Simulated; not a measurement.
**H on the 1x1 (0001) surface of hexagonal WC (cut with top plane W), one in a 2x2 cell, started at the site 'hollow W-W-W'**

Method: PBE (plane waves to 420 eV, PAW).

Set-up: 29 atoms, 8.4 Å thick at the start under the adsorbate (thin: gaps and levels are the slab's own); mesh 6x6x1; 0.1 eV smearing; dipole correction on; 12 atoms held, the rest relaxed; start symmetry kept, larger cells not searched; no spin, no spin-orbit, no U, no dispersion correction. At the end it is bonded to 3 W. In PBE it is, or lies within 0.03 eV of, the lowest of the starts that converged.

- adsorption energy against ½ H2(g) = -0.89 eV
- work function of the top face = 4.55 eV
- change of the work function = -0.35 eV
- change of the step from the bottom to the top vacuum level, against the clean slab = -0.33 eV
- energy released by relaxation = 0.036 eV
- height of the binding atom over the mean of the host atoms within 0.3 Å of the top one = 0.963 Å
- nearest host atoms of the binding atom = W at 1.97 Å, W at 1.97 Å, W at 1.97 Å
- largest move of a host atom = 0.03 Å
- cost = around 4 core-minutes (rough)

A negative adsorption energy means that the adsorbate is more stable on the surface than in its reference.
